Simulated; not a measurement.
Surface energy of the (221) surface of fcc Ni, ferromagnetic in its 1x1 cell, outermost plane spacing 0.59 Å in the ideal cut, worked from total energies, which count from the potentials' own zero.

These are RPBE, at the PBE geometry (plane waves to 420 eV, PAW) values and carry that method's errors.

Slab: 18 atoms, 10.0 Å thick at the start (thin: gaps and levels are the slab's own); k 15x5x1, smearing 0.1 eV, dipole-corrected; single point; on the structure that PBE left under its start's symmetry; spin-polarised, no spin-orbit, no U.

| quantity | value |
|---|---|
| slab, Ni18 | -105200.7133 eV |
| bulk cell, Ni, on the slab's in-plane mesh | -5844.7330 eV |
| area of one face | 18.579 Å² |

What surface energy follows, as the mean over the slab's two faces?

the slab holds N = 18 bulk cells, so E(slab) − N·E(bulk) = 4.481 eV. Divided by 2A = 37.16 Å² this is 120.6 meV/Å², and with 1 eV/Å² = 16.02 J/m², γ = 1.93 J/m².
